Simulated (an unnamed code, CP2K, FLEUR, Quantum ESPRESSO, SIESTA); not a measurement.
## One structure in several programs: LiLaO₃ (P1, 5 atoms in the cell)

Self-consistent single point, at a second geometry (atoms moved at random). First geometry:

```yaml
crystal:
  lattice:
    - [3.82263, 0.00000, 0.00000]
    - [0.00000, 3.82263, 0.00000]
    - [0.00000, 0.00000, 3.82263]
  atoms:
    - { symbol: Li, position: [0.50000, 0.50000, 0.50000] }
    - { symbol: La, position: [0.00000, 0.00000, 0.00000] }
    - { symbol: O, position: [0.50000, 0.50000, 0.00000] }
    - { symbol: O, position: [0.00000, 0.50000, 0.50000] }
    - { symbol: O, position: [0.50000, 0.00000, 0.50000] }
```

Second geometry:
```yaml
crystal:
  lattice:
    - [3.82263, 0.00000, 0.00000]
    - [0.00000, 3.82263, 0.00000]
    - [0.00000, 0.00000, 3.82263]
  atoms:
    - { symbol: Li, position: [0.49668, 0.49812, 0.49332] }
    - { symbol: La, position: [0.00599, 0.99942, 0.99612] }
    - { symbol: O, position: [0.49739, 0.50359, 0.99763] }
    - { symbol: O, position: [0.00795, 0.51159, 0.50580] }
    - { symbol: O, position: [0.49199, 0.98728, 0.50713] }
```

Shared settings, as the unnamed code writes them: kpoints.mp_grid.grid = 6 6 6; scf.occupations.method = fermi_dirac; scf.occupations.width = 0.0073 Ry. Potentials and cutoffs stand in the table. All runs are without spin polarisation. With Li⁺ and La³⁺, the oxygens lack two electrons per formula unit for closed shells, so the cell is a metal with holes in the O 2p bands. Such holes can carry magnetic moments, which were not tried here.

```json
[
 {"code": "FLEUR", "model": "PBEsol, all-electron FLAPW (FLEUR), scalar-relativistic valence", "ΔF from the first geometry (meV/atom)": "7.0", "pressure (GPa)": "–", "largest force (eV/Å)": "–", "cutoff": "Kmax 3.8 1/bohr"},
 {"code": "Quantum ESPRESSO", "model": "PBEsol, GBRV 1.5 ultrasoft (PBESOL) pseudopotentials", "ΔF from the first geometry (meV/atom)": "6.8", "pressure (GPa)": "-7.13", "largest force (eV/Å)": "0.629", "cutoff": "40 Ry"},
 {"code": "SIESTA", "model": "GGA PBEsol, numerical atomic orbitals DZP, PseudoDojo PBEsol standard norm-conserving potentials (rewritten from UPF to PSML)", "ΔF from the first geometry (meV/atom)": "7.2", "pressure (GPa)": "-7.14", "largest force (eV/Å)": "0.627", "cutoff": "grid 400 Ry"},
 {"code": "unnamed code", "model": "PBEsol, PAW files made with PBE", "ΔF from the first geometry (meV/atom)": "6.8", "pressure (GPa)": "-7.87", "largest force (eV/Å)": "0.624", "cutoff": "default"},
 {"code": "CP2K", "model": "PBEsol, GPW, DZVP-MOLOPT-SR-GTH basis, GTH-PBE potentials (GTH_POTENTIALS)", "ΔF from the first geometry (meV/atom)": "9.0", "pressure (GPa)": "-5.32", "largest force (eV/Å)": "–", "cutoff": "grid 500 Ry"}
]
```

Size of the force on each atom (eV/Å): Sizes of forces hide their directions.

```tsv
code	Li1	La2	O3	O4	O5
Quantum ESPRESSO	0.372	0.080	0.185	0.503	0.629
SIESTA	0.399	0.077	0.171	0.509	0.627
unnamed code	0.366	0.082	0.184	0.498	0.624
```

A dash marks a value that a program does not give, or that is left out as unsure.

The spread over the programs that give each value: ΔF from the first geometry within 2.2 meV/atom; pressure within 2.55 GPa; largest force within 0.005 eV/Å.

SIESTA and CP2K use small atom-centred bases, whose incompleteness enters pressures, forces and empty levels differently from a plane-wave cutoff. FLEUR treats all electrons, but the usual bases taken here (sphere radii, linearisation, local orbitals, empty states) were not tested for convergence, so the values are no reference for the others. The unnamed code's pressure is given at a fixed set of plane waves, as the other plane-wave codes print theirs; with its correction for the finite basis it is -7.43 GPa (the shift of 0.44 GPa shows how far the cutoff is from converged). In the pressure, CP2K (by 2.18) lies more than 1 GPa from the median of the plane-wave programs.

The starting cell comes from a database of computed structures (which also holds hypothetical and non-ambient phases and stackings), without a prior relaxation at this level. For this run, on top of that: atoms moved at random.

Keys are those of the unnamed code.
